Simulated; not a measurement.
Start of a relaxation of a one-dimensional LiCl body, 2 atoms a period:

```
CELL_PARAMETERS angstrom
     11.00000     0.00000     0.00000
      0.00000    11.00000     0.00000
      0.00000     0.00000     4.62600
ATOMIC_POSITIONS crystal
  Li 0.50000 0.50000 0.00000
  Cl 0.50000 0.50000 0.50000
```

The numbers are results of PBE (plane waves to 420 eV, PAW), not measurements. Mesh 1×1×66. No spin polarisation. Periodic along z alone, with about 11 Å of vacuum beside it. A hypothetical model. Fermi–Dirac width 0.02 eV. Atoms and the period are free, but the symmetry of the start keeps the chain straight and evenly spaced, so buckling and pairing are not tested.

Problem. What does it relax into, and how much energy is released?

Solution. The free energy falls by 0.082 eV a period.

```
CELL_PARAMETERS angstrom
     11.00000     0.00000     0.00000
      0.00000    11.00000     0.00000
      0.00000     0.00000     4.33951
ATOMIC_POSITIONS crystal
  Li 0.50000 0.50000 0.00000
  Cl 0.50000 0.50000 0.50000
```
